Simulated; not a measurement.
Consider AlN in the rock salt structure (space group Fm-3m, No. 225; a = 4.045 Å; a model cell, its experimental status unchecked).

Structures relaxed with PBEsol (PAW, scalar-relativistic without spin-orbit coupling).

Base:

Simulated powder pattern, Cu Kα1, λ = 1.54056 Å (kinematic, ideal powder, no thermal factors, no anomalous dispersion; the 8 strongest lines at most, above 2 %, up to 2θ = 90°):

| 2θ (°) | I/Imax (%) | hkl |
|---|---|---|
| 38.51 | 26 | (111) |
| 44.77 | 100 | (200) |
| 65.17 | 57 | (220) |
| 78.33 | 15 | (311) |
| 82.54 | 18 | (222) |

Modification: cell and atoms relaxed at a pressure of 7.5 GPa.

**Question.** Predict the new powder pattern.

**Answer.** 
Simulated powder pattern, Cu Kα1, λ = 1.54056 Å (kinematic, ideal powder, no thermal factors, no anomalous dispersion; the 8 strongest lines at most, above 2 %, up to 2θ = 90°):

| 2θ (°) | d (Å) | I/Imax (%) | hkl |
|---|---|---|---|
| 38.88 | 2.315 | 26 | (111) |
| 45.20 | 2.004 | 100 | (200) |
| 65.84 | 1.417 | 57 | (220) |
| 79.18 | 1.209 | 15 | (311) |
| 83.46 | 1.157 | 18 | (222) |

The indices refer to the base's conventional cell; one index is shown for lines that coincide.

Load acts through the strain it causes; cell and atoms are relaxed under it. Whether these cells are dynamically stable was not tested. No other phases were tried under pressure. The base started in Pnma and relaxed to Fm-3m at this level. This is not the structure that AlN has at room temperature and ambient pressure.
